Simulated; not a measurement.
Worked example: self-consistent single point of CdSe (P3m1, 4 atoms in the cell) in the unnamed code

Method: PBEsol, default PAW files made with PBE (plane waves; the unnamed code).

Input:

Unnamed-code input:
```yaml
crystal:
  lattice:
    - [2.14355000, -3.71273800, 0.00000000]
    - [2.14355000, 3.71273800, 0.00000000]
    - [0.00000000, 0.00000000, 6.98897000]
  atoms:
    - { symbol: Cd, position: [0.66666700, 0.33333300, 0.50715400] }
    - { symbol: Cd, position: [0.33333300, 0.66666700, 0.00000000] }
    - { symbol: Se, position: [0.66666700, 0.33333300, 0.87600000] }
    - { symbol: Se, position: [0.33333300, 0.66666700, 0.37600000] }
basis:
  ecutwfc: 420.0
kpoints:
  mp_grid:
    grid: [6, 6, 3]
hamiltonian:
  xc: pbesol
  pseudopotentials:
    kind: paw
scf:
  occupations:
    method: fermi_dirac
    width: 0.05
output:
  forces: true
  eigenvalues: true
  stress: true
```

The program printed (abridged):

```
WARN the atoms were moved onto the symmetric positions of the space group found under crystal.symmetry.tolerance 1.0e-5 (fractional …
WARN dft: RAYON_NUM_THREADS=1 ignored (pool sized by the plan → 1); use --threads N
Pseudopotentials: kind: paw
Pseudopotential: Cd, paw, valence charge 20
Pseudopotential: Se, paw, valence charge 16
Crystal: 4 atoms, lattice volume = 111.243 Å³
Basis set: ecut = 420 eV, 2177 PW (Γ), exchange–correlation on 60×60×96 points (8 copies of the dense FFT grid, shifted against one another)
Bands: 44, of which v1, the nominal top of the filled ones, is band 36 counted from 1 (35 counted from 0)
Symmetry: 6 space group operations
Space group: P3m1 (ITA 156), of the structure as read, at distance tolerance 4.8e-5 Å
k-points: 17 of 108 (time reversal used)
PAW frozen core: Cd, regenerated for the run's functional, and the local potential with it
PAW frozen core: Se, regenerated for the run's functional, and the local potential with it
Initial density: superposition of atomic densities (neutral atoms: chi_scale 0, normalization atom), corrected by the library's trained network
Initial wavefunctions: pseudopotential atomic-orbital guess
Eigensolver: davidson
Functional: x = pbesol(κ = 0.804, μ = 0.12345679012345678), c = pbesol(β = 0.046)
SCF iter   1: F=—  HF=-27218.804404 eV  |F-HF|=—  |Δ(HF+E_count)|=         —  Δρ=4.13e-3  dr2=2.22e-2  ethr=1.77e-3  ⟨swp⟩=6.3  Hψ=2741  notcnv=0  defer=10
all-band conjugate gradients solve this SCF's bands
preconditioner: auto → Resta (q_TF=auto, 2.537 Å⁻¹)
SCF iter   2: F=—  HF=-27218.798791 eV  |F-HF|=—  |Δ(HF+E_count)|=   5.61e-3  Δρ=1.58e-3  dr2=4.17e-3  ethr=3.08e-5  ⟨swp⟩=2.0  Hψ=1233  notcnv=0  defer=43
SCF iter   3: F=—  HF=-27218.798061 eV  |F-HF|=—  |Δ(HF+E_count)|=   7.30e-4  Δρ=5.30e-4  dr2=4.61e-4  ethr=5.79e-6  ⟨swp⟩=2.0  Hψ=946  notcnv=0  defer=43
SCF iter   4: F=—  HF=-27218.798179 eV  |F-HF|=—  |Δ(HF+E_count)|=   1.18e-4  Δρ=1.71e-4  dr2=4.73e-5  ethr=6.40e-7  ⟨swp⟩=2.0  Hψ=1002  notcnv=0  defer=43
SCF iter   5: F=—  HF=-27218.798225 eV  |F-HF|=—  |Δ(HF+E_count)|=   4.60e-5  Δρ=6.84e-5  dr2=6.00e-6  ethr=6.56e-8  ⟨swp⟩=2.0  Hψ=1173  notcnv=0  defer=43
SCF iter   6: F=—  HF=-27218.798230 eV  |F-HF|=—  |Δ(HF+E_count)|=   4.73e-6  Δρ=2.45e-5  dr2=7.28e-7  ethr=8.33e-9  ⟨swp⟩=2.1  Hψ=1256  notcnv=0  defer=43
SCF iter   7: F=-27218.798232 eV  HF=-27218.798232 eV  |F-HF|=1.09e-7  |Δ(HF+E_count)|=   1.57e-6  Δρ=5.09e-6  dr2=4.54e-8  ethr=1.39e-10  ⟨swp⟩=9.1  Hψ=3420  notcnv=0
SCF 1 converged in 7 iterations: F = -27218.798232 eV  dr2 = 4.54e-8
SCF converged after 7 iterations
Free energy (F): -27218.798232 eV
Harris-Foulkes:  -27218.798232 eV  (|F-HF|=1.09e-7)
Internal energy: -27218.798150 eV  (E = F + TS)
E sigma→0 (E₀):  -27218.798191 eV
Entropy (-TS):   -0.000082 eV (-0.020 meV/atom)
Fermi energy:    7.821093 eV
--- Per-component energies (eV) ---
  E_band       = -1779.541313
  E_kinetic    = 1247.712251
  E_local      = -12730.651301  (includes V_loc(G=0)·N_el)
  E_nonlocal   = -1112.204590
  E_hartree    = 6048.648535
  E_xc         = -557.413877
  E_vxc        = -638.067184  (∫ρ·V_xc dr)
  E_paw        = -11763.542878  (= ΣΔE_a)
  E_vpaw       = -643.632859  (= ΣTr[D̂ρ^β])
  E_aug_tail   = -0.001138  (compensation charges beyond the density's cutoff)
  E_ewald      = -8354.045972
  E_core_change = 2.700820  (= ΣΔE_core)
  E_smearing   = -0.000082  (= −TS)
  E_closure    = -0.000000  (closes the sum)
  Σ components = -27218.798232   (vs F -27218.798232, Δ=0.00e0)
--- Forces (eV/Å), atoms counted from 1 ---
  atom   1  Cd    -0.00000000     0.00000000    -0.33126271
  atom   2  Cd     0.00000000    -0.00000000     0.06918586
  atom   3  Se     0.00000000     0.00000000     0.20564341
  atom   4  Se     0.00000000     0.00000000     0.05647442
  max |Σ_I F_I| component: 4.10e-5 eV/Å
--- Stress (GPa, compression-positive) ---
        0.342297       0.000000       0.000000
        0.000000       0.342297       0.000000
        0.000000       0.000000       1.251602
  P = ⅓ Tr σ = 0.6454 GPa (6.454 kbar)
  The stress holds the Pulay correction. Without it, at fixed plane waves, as pw.x and ABINIT print it: P = 0.6200 GPa
--- Band table (eV; the first three rows and the last of 17) ---
  k-point 0: bands = ["-94.0527", "-93.9886", "-55.1536", "-55.1536", "-55.1506", "-55.0909", "-55.0872", "-55.0872", "-39.2928", "-39.2901", "-39.2901", "-39.2865", "-39.2865", "-39.1722", "-39.1687", "-39.1687", "-39.1632", "-39.1632", "-5.2000", [...]
  k-point 1: bands = ["-94.0527", "-93.9886", "-55.1536", "-55.1536", "-55.1506", "-55.0909", "-55.0872", "-55.0872", "-39.2927", "-39.2901", "-39.2901", "-39.2865", "-39.2865", "-39.1722", "-39.1687", "-39.1687", "-39.1632", "-39.1632", "-5.1148", [...]
  k-point 2: bands = ["-94.0527", "-93.9886", "-55.1537", "-55.1537", "-55.1506", "-55.0909", "-55.0873", "-55.0872", "-39.2927", "-39.2901", "-39.2901", "-39.2865", "-39.2864", "-39.1722", "-39.1687", "-39.1687", "-39.1632", "-39.1632", "-5.1163", [...]
  k-point 16: bands = ["-94.0527", "-93.9886", "-55.1538", "-55.1538", "-55.1506", "-55.0908", "-55.0874", "-55.0874", "-39.2927", "-39.2902", "-39.2901", "-39.2865", "-39.2864", "-39.1722", "-39.1687", "-39.1687", "-39.1632", "-39.1632", "-4.7828", [...]
```

The run converged in 7 iterations.

The starting cell has typed, rounded lattice constants, without a prior relaxation at this level. Its lattice was rescaled by up to half a per cent. One atom was moved a little off its site on purpose. The unnamed code's pressure includes its estimate of the finite-basis (Pulay) stress.
